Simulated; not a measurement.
(SrO)8/(BaO)6 rock salt (001) superlattice on BaO, space group P4/nmm.

The geometry comes from a PBE relaxation.

```xyz
28
Lattice="3.9412 0.0000 0.0000 0.0000 3.9412 0.0000 0.0000 0.0000 36.7667" Properties=species:S:1:pos:R:3 pbc="T T T"
Sr     0.0000     0.0000    -0.1079
O      1.9706     1.9706    -0.0877
Sr     1.9706     1.9706     2.4018
O      0.0000     0.0000     2.3933
Sr     0.0000     0.0000     4.9058
O      1.9706     1.9706     4.9089
Sr     1.9706     1.9706     7.4122
O      0.0000     0.0000     7.4108
Sr     0.0000     0.0000     9.9174
O      1.9706     1.9706     9.9189
Sr     1.9706     1.9706    12.4239
O      0.0000     0.0000    12.4208
Sr     0.0000     0.0000    14.9279
O      1.9706     1.9706    14.9363
Sr     1.9706     1.9706    17.4376
O      0.0000     0.0000    17.4174
Ba     0.0000     0.0000    20.0712
O      1.9706     1.9706    20.0138
Ba     1.9706     1.9706    22.8720
O      0.0000     0.0000    22.9029
Ba     0.0000     0.0000    25.6513
O      1.9706     1.9706    25.6297
Ba     1.9706     1.9706    28.4450
O      0.0000     0.0000    28.4666
Ba     0.0000     0.0000    31.2244
O      1.9706     1.9706    31.1934
Ba     1.9706     1.9706    34.0252
O      0.0000     0.0000    34.0826
```

These are HSE06 (plane waves to 420 eV, PAW) values and carry that method's errors. No spin–orbit coupling. Its k-point mesh 4×4×1, Fermi–Dirac width 0.01 eV. HSE06 ran on meshes of its own (4×4×1); its edges and gaps are taken over the mesh and over extra points off it, mostly where PBE has its edges.

Q: List the levels next to the gap at (-0.500, -0.500, 0.000) of this cell's own (folded) zone, from the top of the valence band (the table ends after a fixed count of bands, which can cut a degenerate set).

A: 
```
band  E − E_v (eV)
----  ------------
v4          -0.053
v3          -0.053
v2           0.000
v1           0.000
c1           3.587
c2           3.587
c3           4.089
c4           4.089
```
